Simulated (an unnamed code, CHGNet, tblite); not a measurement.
**Wurtzite BN (high-pressure phase): properties by level of theory**

Reference values: lattice constant a 2.55 Å (measured, temperature not stated, not corrected to a static lattice; as tabulated in Doll et al. (2008), arXiv:0810.5476); lattice parameter c 4.2 Å (measured, temperature not stated, no zero-point or thermal correction; as tabulated in Doll et al. (2008), arXiv:0810.5476).

```
level (code)       lattice constant a (Å)  lattice parameter c (Å)
-----------------  ----------------------  -----------------------
GFN1-xTB (tblite)                   2.547                    4.208
CHGNet 0.3.0                        2.556                    4.216
LDA (unnamed code)                        2.523                    4.175
rVV10 (unnamed code)                      2.564                    4.242
HSE06 (unnamed code)                      2.535                    4.191
```

Differences from the reference values (errors of the level alone only where the reference is corrected to a static lattice):

| level | lattice constant a (%) | lattice parameter c (%) |
|---|---|---|
| GFN1-xTB | -0.12 | +0.19 |
| CHGNet 0.3.0 | +0.24 | +0.38 |
| LDA | -1.06 | -0.60 |
| rVV10 | +0.55 | +1.00 |
| HSE06 | -0.59 | -0.21 |

Nearest: lattice constant a, not ranked (reference at room or unstated temperature); lattice parameter c, not ranked (reference at room or unstated temperature).

Machine-learned potentials (CHGNet 0.3.0) are trained on DFT data: a solid inside that data is no test of them.

Caveats: the method was fitted mainly to molecules (GFN1-xTB); the run uses a supercell at the zone centre in place of a k mesh (GFN1-xTB). The unnamed code's density-functional and Hartree–Fock values are scalar-relativistic unless marked +SOC, with PAW data made under PBE.

Differences are worked out from the printed values. The reference for c is given to one decimal only, so all the differences in c lie within its rounding and their signs and order say nothing sure about the levels; in a, only GFN1-xTB's difference is within rounding.

The unnamed code is a first-principles code.
